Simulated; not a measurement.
A 16-atom cell of (Cu,Ag)GaSe2 started in the chalcopyrite structure, site fractions Cu 0.750, Ag 0.250, short-range order -0.33 in the first shell of the mixed sites (0 is random, a negative value favours unlike neighbours), space group P-4 at the end, an ordered arrangement that its symmetry holds. The mixed sublattice has 4 sites.

The mixing enthalpy is taken against the end members in the chalcopyrite type, relaxed in the same cell and mesh.

Computed with PBE (plane waves to 420 eV, PAW). Scalar-relativistic, without spin–orbit coupling; PBE gaps are too small against experiment. Its k-point mesh 4×4×2, Fermi–Dirac width 0.01 eV.

```tsv
cell	energy at zero smearing (eV)
CuGaSe2	-85393.033
AgGaSe2	-89254.171
AgCu3Ga4Se8	-86358.189
```

Question: Work out the mixing enthalpy per mixed site and the interaction parameter Ω of a regular solution.

Answer: With x = 1/4 of the second end member, ΔH = [-86358.189 − 3/4 × (-85393.033) − 1/4 × (-89254.171)] / 4 = 32 meV against the separate end members. Ω = ΔH / x(1 − x) = 172 meV.
